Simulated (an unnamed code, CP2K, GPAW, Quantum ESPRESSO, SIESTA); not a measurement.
# Code comparison for ZnGa₂Se₄ (P1, 7 atoms in the cell)

Self-consistent single point, at a second geometry (atoms moved at random). First geometry:

```
Zn(GaSe2)2
1.0
   -2.73430     2.73430     5.38515
    2.73430    -2.73430     5.38515
    2.73430     2.73430    -5.38515
Zn Ga Se
1 2 4
Direct
  0.50000   0.50000   0.00000
  0.25000   0.75000   0.50000
  0.00000   0.00000   0.00000
  0.63213   0.12506   0.02155
  0.87494   0.89649   0.50707
  0.10351   0.61058   0.97845
  0.38942   0.36787   0.49293
```

Second geometry:
```yaml
crystal:
  lattice:
    - [-2.73430, 2.73430, 5.38515]
    - [2.73430, -2.73430, 5.38515]
    - [2.73430, 2.73430, -5.38515]
  atoms:
    - { symbol: Zn, position: [0.50403, 0.50170, 0.00185] }
    - { symbol: Ga, position: [0.25317, 0.75189, 0.50658] }
    - { symbol: Ga, position: [0.99612, 0.00313, 0.00132] }
    - { symbol: Se, position: [0.63297, 0.12518, 0.01502] }
    - { symbol: Se, position: [0.87172, 0.89093, 0.50361] }
    - { symbol: Se, position: [0.10455, 0.61054, 0.97765] }
    - { symbol: Se, position: [0.38744, 0.36663, 0.49396] }
```

Shared settings, as the unnamed code writes them: kpoints.mp_grid.grid = 3 3 3; scf.occupations.method = fermi_dirac; scf.occupations.width = 0.05 eV. Potentials and cutoffs stand in the table.

| code | model | ΔF from the first geometry (meV/atom) | pressure (GPa) | largest force (eV/Å) | gap on the mesh (eV) | cutoff |
|---|---|---|---|---|---|---|
| SIESTA | GGA PBEsol, numerical atomic orbitals DZP, PseudoDojo PBEsol standard norm-conserving potentials (rewritten from UPF to PSML) | 14.9 | 4.84 | 1.369 | 1.748 | grid 400 Ry |
| Quantum ESPRESSO | PBEsol, GBRV 1.5 ultrasoft (PBESOL) pseudopotentials | 9.4 | 3.19 | 0.934 | 1.628 | 50 Ry |
| CP2K | PBEsol, GPW, DZVP-MOLOPT-SR-GTH basis, GTH-PBE potentials (GTH_POTENTIALS) | 11.8 | 4.78 | – | 1.572 | grid 600 Ry |
| GPAW | PBEsol, GPAW PAW datasets PBEsol (made by gpaw-setup) | 9.9 | 4.03 | 1.083 | 1.661 | 850 eV |
| unnamed code | PBEsol, PAW files made with PBE | 9.2 | 3.22 | 0.920 | 1.636 | 420 eV |

Size of the force on each atom (eV/Å): Sizes of forces hide their directions.

```tsv
code	Zn1	Ga2	Ga3	Se4	Se5	Se6	Se7
SIESTA	0.317	0.393	0.563	1.369	1.051	0.766	1.019
Quantum ESPRESSO	0.263	0.385	0.524	0.934	0.602	0.348	0.555
GPAW	0.266	0.417	0.578	1.083	0.646	0.421	0.641
unnamed code	0.262	0.383	0.523	0.920	0.588	0.336	0.540
```

A dash marks a value that a program does not give, or that is left out as unsure.

Gaps are read on the mesh.

The spread over the programs that give each value: ΔF from the first geometry within 5.7 meV/atom; pressure within 1.65 GPa; largest force within 0.449 eV/Å; gap on the mesh within 0.176 eV.

SIESTA and CP2K use small atom-centred bases, whose incompleteness enters pressures, forces and empty levels differently from a plane-wave cutoff. The unnamed code's pressure is given at a fixed set of plane waves, as the other plane-wave codes print theirs; with its correction for the finite basis it is 3.25 GPa. In the pressure, SIESTA (by 1.62) and CP2K (by 1.56) lie more than 1 GPa from the median of the plane-wave programs. In the force vectors, SIESTA (by 0.484) and GPAW (by 0.178) lie more than 0.08 eV/Å from the median of the plane-wave programs.

The starting cell comes from a database of computed structures (which also holds hypothetical and non-ambient phases and stackings), without a prior relaxation at this level. Its lattice was rescaled by a random factor within 2.5 % of one. For this run, on top of that: atoms moved at random.

Keys are those of the unnamed code.
